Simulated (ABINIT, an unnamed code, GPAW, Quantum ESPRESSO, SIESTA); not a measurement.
# Si2Mo (I4/mmm, 3 atoms in the cell) computed with different codes at matched settings

Self-consistent single point.

```xyz
3
Lattice="-1.6149 1.6149 3.9394 1.6149 -1.6149 3.9394 1.6149 1.6149 -3.9394" Properties=species:S:1:pos:R:3 pbc="T T T"
Si     0.0000     0.0000     5.2360
Si     0.0000     0.0000     2.6428
Mo     0.0000     0.0000     0.0000
```

Shared settings, as the unnamed code writes them: kpoints.mp_grid.grid = 4 4 4; scf.occupations.method = gaussian; scf.occupations.width = 0.272 eV. Potentials and cutoffs stand in the table.

```csv
code,model,pressure (GPa),largest force (eV/Å),cutoff
GPAW,"PBE, GPAW PAW datasets PBE (gpaw-data 1.0.1)",-0.81,0.200,550 eV
unnamed code,"PBE, PAW files",-1.35,0.183,420 eV
ABINIT,"PBE, PAW (JTH v2.0 PBE PAW)",-1.25,0.186,20 Ha
SIESTA,"GGA PBE, numerical atomic orbitals DZP, PseudoDojo PBE standard norm-conserving potentials (rewritten from UPF to PSML)",-0.35,0.213,grid 300 Ry
Quantum ESPRESSO,"PBE, GBRV 1.5 ultrasoft (PBE) pseudopotentials",-1.58,0.184,40 Ry
```

On the unnamed code's run: spin polarisation is off.

The spread over the programs that give each value: pressure within 1.23 GPa; largest force within 0.030 eV/Å.

SIESTA uses small atom-centred bases, whose incompleteness enters pressures, forces and empty levels differently from a plane-wave cutoff. The unnamed code's pressure is given at a fixed set of plane waves, as the other plane-wave codes print theirs.

On the base mesh (14 14 14) the same programs gave: the unnamed code pressure -1.66 GPa; Quantum ESPRESSO pressure -1.88 GPa; ABINIT pressure -1.55 GPa; GPAW pressure -1.10 GPa; SIESTA pressure -0.74 GPa.

The values differ from the base mesh's, so the mesh still matters here: the table compares the programs at equal settings. Most of the force in the table comes from the coarse mesh: on the base mesh the largest force is only 0.037 eV/Å in the unnamed code and Quantum ESPRESSO, 0.040 eV/Å in ABINIT and 0.055 eV/Å in GPAW and SIESTA.

The starting cell comes from a database of computed structures (which also holds hypothetical and non-ambient phases and stackings), without a prior relaxation at this level. Its lattice was rescaled by a random factor within 2.5 % of one.

Left out of this page: Elk and FLEUR (not drawn, or without a comparable value).

Keys are those of the unnamed code.
